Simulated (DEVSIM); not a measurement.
Structure: TiN/Si3N4/n-Si capacitor, at 300 K.

```
layer (left to right)  material  thickness (nm)  Nd (cm⁻³)
---------------------  --------  --------------  ---------
1                         Si3N4            13.0          -
2                            Si            2300     6.1e16
```

Metal gate on the left, work function 4.7 eV. Fixed charge at the semiconductor interface 0 cm⁻² (in units of +e); interface traps 2e12 cm⁻² eV⁻¹, uniform in energy, neutral level at 0.5 of the gap above the valence band.

This is a model device: material constants are rounded textbook-type values typed into the input, and sizes, dopings and lifetimes were drawn at random. Values at 300 K.

```csv
parameter,Si3N4,Si
gap (eV),5.1,1.124
affinity (eV),2.1,4.05
permittivity,7.5,11.7
Nc (cm⁻³),-,2.86e19
Nv (cm⁻³),-,3.1e19
```

Simulated with DEVSIM: 1D Poisson equation in equilibrium, Boltzmann statistics, complete ionisation; no quantum confinement or tunnelling. Metal contacts follow the ideal Schottky-Mott rule: no Fermi-level pinning, no interface dipoles.

Problem. Tabulate band edges, carrier densities and field at -0.4 V on the gate.

Solution. Energies count from the Fermi level of the right contact; mesh points crowd at the junctions.

```json
[
 {"x (μm)": "0.000", "Ec (eV)": "3.000", "Ev (eV)": "-2.100", "n (cm⁻³)": "< 1e2", "p (cm⁻³)": "< 1e2", "field (V/cm)": "-240000"},
 {"x (μm)": "0.001269", "Ec (eV)": "2.969", "Ev (eV)": "-2.131", "n (cm⁻³)": "< 1e2", "p (cm⁻³)": "< 1e2", "field (V/cm)": "-240000"},
 {"x (μm)": "0.003671", "Ec (eV)": "2.911", "Ev (eV)": "-2.189", "n (cm⁻³)": "< 1e2", "p (cm⁻³)": "< 1e2", "field (V/cm)": "-240000"},
 {"x (μm)": "0.007898", "Ec (eV)": "2.808", "Ev (eV)": "-2.292", "n (cm⁻³)": "< 1e2", "p (cm⁻³)": "< 1e2", "field (V/cm)": "-240000"},
 {"x (μm)": "0.01166", "Ec (eV)": "2.717", "Ev (eV)": "-2.383", "n (cm⁻³)": "< 1e2", "p (cm⁻³)": "< 1e2", "field (V/cm)": "-240000"},
 {"x (μm)": "0.01296", "Ec (eV)": "2.686", "Ev (eV)": "-2.414", "n (cm⁻³)": "< 1e2", "p (cm⁻³)": "< 1e2", "field (V/cm)": "-220000"},
 {"x (μm)": "0.01429", "Ec (eV)": "0.722", "Ev (eV)": "-0.402", "n (cm⁻³)": "2.1e7", "p (cm⁻³)": "5.5e12", "field (V/cm)": "-100000"},
 {"x (μm)": "0.01883", "Ec (eV)": "0.677", "Ev (eV)": "-0.447", "n (cm⁻³)": "1.2e8", "p (cm⁻³)": "9.7e11", "field (V/cm)": "-96000"},
 {"x (μm)": "0.02707", "Ec (eV)": "0.601", "Ev (eV)": "-0.523", "n (cm⁻³)": "2.3e9", "p (cm⁻³)": "5.1e10", "field (V/cm)": "-89000"},
 {"x (μm)": "0.04617", "Ec (eV)": "0.449", "Ev (eV)": "-0.675", "n (cm⁻³)": "8.2e11", "p (cm⁻³)": "1.4e8", "field (V/cm)": "-71000"},
 {"x (μm)": "0.08666", "Ec (eV)": "0.240", "Ev (eV)": "-0.884", "n (cm⁻³)": "2.6e15", "p (cm⁻³)": "44000", "field (V/cm)": "-33000"},
 {"x (μm)": "0.2256", "Ec (eV)": "0.159", "Ev (eV)": "-0.965", "n (cm⁻³)": "6.1e16", "p (cm⁻³)": "1900", "field (V/cm)": "-19"},
 {"x (μm)": "0.4777", "Ec (eV)": "0.159", "Ev (eV)": "-0.965", "n (cm⁻³)": "6.1e16", "p (cm⁻³)": "1900", "field (V/cm)": "≈ 0"},
 {"x (μm)": "1.027", "Ec (eV)": "0.159", "Ev (eV)": "-0.965", "n (cm⁻³)": "6.1e16", "p (cm⁻³)": "1900", "field (V/cm)": "≈ 0"},
 {"x (μm)": "1.853", "Ec (eV)": "0.159", "Ev (eV)": "-0.965", "n (cm⁻³)": "6.1e16", "p (cm⁻³)": "1900", "field (V/cm)": "≈ 0"},
 {"x (μm)": "2.103", "Ec (eV)": "0.159", "Ev (eV)": "-0.965", "n (cm⁻³)": "6.1e16", "p (cm⁻³)": "1900", "field (V/cm)": "≈ 0"},
 {"x (μm)": "2.217", "Ec (eV)": "0.159", "Ev (eV)": "-0.965", "n (cm⁻³)": "6.1e16", "p (cm⁻³)": "1900", "field (V/cm)": "≈ 0"},
 {"x (μm)": "2.270", "Ec (eV)": "0.159", "Ev (eV)": "-0.965", "n (cm⁻³)": "6.1e16", "p (cm⁻³)": "1900", "field (V/cm)": "≈ 0"},
 {"x (μm)": "2.299", "Ec (eV)": "0.159", "Ev (eV)": "-0.965", "n (cm⁻³)": "6.1e16", "p (cm⁻³)": "1900", "field (V/cm)": "≈ 0"},
 {"x (μm)": "2.307", "Ec (eV)": "0.159", "Ev (eV)": "-0.965", "n (cm⁻³)": "6.1e16", "p (cm⁻³)": "1900", "field (V/cm)": "≈ 0"},
 {"x (μm)": "2.311", "Ec (eV)": "0.159", "Ev (eV)": "-0.965", "n (cm⁻³)": "6.1e16", "p (cm⁻³)": "1900", "field (V/cm)": "≈ 0"},
 {"x (μm)": "2.313", "Ec (eV)": "0.159", "Ev (eV)": "-0.965", "n (cm⁻³)": "6.1e16", "p (cm⁻³)": "1900", "field (V/cm)": "≈ 0"}
]
```
